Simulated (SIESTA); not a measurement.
Input and output of a self-consistent single point for HgS (F-43m, 2 atoms in the cell) (SIESTA).

Computed with GGA PBE with spin-orbit coupling, numerical atomic orbitals TZP, PseudoDojo PBE fully relativistic norm-conserving potentials (rewritten from UPF to PSML) (SIESTA).

```
HgS
1.0
    0.00000     2.92363     2.92363
    2.92363     0.00000     2.92363
    2.92363     2.92363     0.00000
Hg S
1 1
Direct
  0.00000   0.00000   0.00000
  0.25000   0.25000   0.25000
```

Reference input (self-consistent single point, DFT, GGA PBE, numerical atomic orbitals TZP, PseudoDojo PBE standard norm-conserving potentials (rewritten from UPF to PSML)): XC.functional = GGA; XC.authors = PBE; potentials = PseudoDojo PBE standard; PAO.BasisSize = TZP; PAO.EnergyShift = 0.005 Ry; MeshCutoff = 350 Ry; kgrid.MonkhorstPack = 13 13 13; OccupationFunction = FD; ElectronicTemperature = 50 meV; MaxSCFIterations = 150; SCF.Mixer.Method = Broyden; SCF.Mixer.Weight = 0.1. This run's input differs from it in these lines:

```diff
@@ -1,2 +1,2 @@
-# files in the folder: Hg.psml S.psml (PseudoDojo PBE standard)
+# files in the folder: Hg.psml S.psml (PseudoDojo PBE fully relativistic)
 SystemName  HgS
@@ -34,2 +34,7 @@
 ElectronicTemperature        50.0 meV
+Spin                         spin-orbit
+%block DM.InitSpin
+  1 0.00 0.00 0.00
+  2 0.00 0.00 0.00
+%endblock DM.InitSpin
```

Output, abridged:

```
        iscf     Eharris(eV)        E_KS(eV)     FreeEng(eV)     dDmax    Ef(eV) dHmax(eV)
   scf:    1    -4773.468156    -4812.706017    -4812.709562  0.710468 -0.187201 33.104277
     spin moment: {S} , |S| = {   -0.00000   -0.00000   -0.00000 }     0.00000
   scf:    2    -4839.932284    -4827.127759    -4827.128476  0.451253 -1.136446 21.909206
     spin moment: {S} , |S| = {    0.00000   -0.00000    0.00000 }     0.00000
   scf:    3    -4842.275362    -4836.295946    -4836.296134  0.378112 -2.260761  5.236285
     spin moment: {S} , |S| = {    0.00000    0.00000   -0.00000 }     0.00000
   [... lines left out ...]
     spin moment: {S} , |S| = {    0.00000    0.00000   -0.00000 }     0.00000
   scf:   18    -4836.681740    -4836.681743    -4836.681950  0.000012 -2.834869  0.000189
     spin moment: {S} , |S| = {    0.00000    0.00000    0.00000 }     0.00000
   scf:   19    -4836.681740    -4836.681743    -4836.681950  0.000011 -2.834878  0.000172
     spin moment: {S} , |S| = {    0.00000    0.00000    0.00000 }     0.00000
   scf:   20    -4836.681741    -4836.681743    -4836.681950  0.000010 -2.834887  0.000156
     spin moment: {S} , |S| = {    0.00000   -0.00000   -0.00000 }     0.00000
SCF Convergence by DM+H criterion
max |DM_out - DM_in|         :     0.0000098855
max |H_out - H_in|      (eV) :     0.0001560376
SCF cycle converged after 20 iterations

Using DM_out to compute the final energy and forces

siesta: E_KS(eV) =            -4836.6817

siesta: E_KS - E_eggbox =     -4836.6817

siesta: Atomic forces (eV/Ang):
     1    0.000025    0.000025    0.000025
     2   -0.000025   -0.000025   -0.000025
   Tot    0.000000    0.000000    0.000000
   Max    0.000025
   Res    0.000025    sqrt( Sum f_i^2 / 3N )
   Max    0.000025    constrained

Stress tensor Voigt[x,y,z,yz,xz,xy] (kbar):       -4.23       -4.23       -4.23       -0.03       -0.03       -0.03
(Free)E + p*V (eV/cell)    -4836.5500
Target enthalpy (eV/cell)    -4836.6820

siesta: Program's energy decomposition (eV):
siesta: Enl(+so)=       204.246401
   [... lines left out ...]
siesta: FreeEng =     -4836.681950
siesta: Cell volume =         49.980368 Ang**3
siesta:           4.23048446          4.23166367  kBar
   [... lines left out ...]

Total              26.00000   0.00000      0.000  -0.000  -0.000

Mulliken Atomic Populations:
Atom #   charge [q] valence [e]           S      Sx [e]      Sy [e]      Sz [e]  Species
     1     0.602210   19.397790    0.000000   -0.000000   -0.000000   -0.000000  Hg
     2    -0.602210    6.602210    0.000000    0.000000   -0.000000    0.000000  S
 Total    -0.000000                0.000000    0.000000   -0.000000   -0.000000
```

The run converged in 20 iterations. Against the reference run the pressure goes from 3.34 to 0.42 GPa. The potentials change along with the spin-orbit setting, and the atomic orbitals are generated anew from them, so this shift can't be read as the effect of spin-orbit coupling alone. The full log also holds: “initDM: WARNING: atom 1 has a closed-shell and cannot be polarized”.

The starting cell comes from a database of computed structures (which also holds hypothetical and non-ambient phases and stackings), without a prior relaxation at this level. Its lattice was rescaled by a random factor within 2.5 % of one. Values carry the incompleteness of an atom-centred basis. The run gives no clean gap (levels at the Fermi energy touch, overlap or are partly filled at this smearing), which alone does not show that the compound is a metal.

Cost on one core of a shared machine: roughly 3 min.
